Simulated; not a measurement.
A computed series for Ti: element substitutions

The reference is Ti in the hcp (Mg type) structure (space group P6_3/mmc, No. 194; a = 2.9009 Å, c = 4.5906 Å).

Each row replaces one element on all its sites; cell and atoms are relaxed.

Levels (PAW): PBEsol (420 eV, no spin-orbit coupling); r2SCAN (500 eV, scalar-relativistic without spin-orbit coupling).

Pressures by level, all at the geometries relaxed with PBEsol:

```
case      PBEsol   r2SCAN
-------  -------  -------
base     0.0 GPa  4.2 GPa
Ti → Cr  0.0 GPa  4.1 GPa
Ti → Ce  0.0 GPa  2.6 GPa
```

The 4f electrons are in the valence with no U and their state was not checked, so volumes and moments can be off. Single points use the geometry relaxed with PBEsol. Their cutoffs differ, which shifts pressures a little. Stability against distortions was not tested. Starting moments died away, wholly or in part, for Ti → Cr and Ti → Ce; another magnetic solution may exist. All final runs are without spin polarisation, so any moments that r2SCAN may favour are left out of its pressures. Real Cr is antiferromagnetic at low temperature and ambient pressure, an order that this cell doesn't hold. At room temperature and ambient pressure neither Cr (bcc) nor Ce (fcc) has this hcp structure.
